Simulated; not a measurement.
**Localised support functions against plane waves on soft norm-conserving potentials: crystalline Ge (diamond structure, atoms very slightly displaced from their sites), 216 atoms**

Ge216, 216 atoms, zone centre alone, PBE, one geometry. Rule: support functions less plane waves on one geometry. No spin-orbit coupling.

```tsv
pair	free energy, first less second (meV/atom)	force difference, rms (meV/Å)	largest (meV/Å)	gaps (eV)	cost of the first against the second (rough)
support functions, medium against plane waves	-1.75	0.18	0.34	not resolved / not resolved	2
```
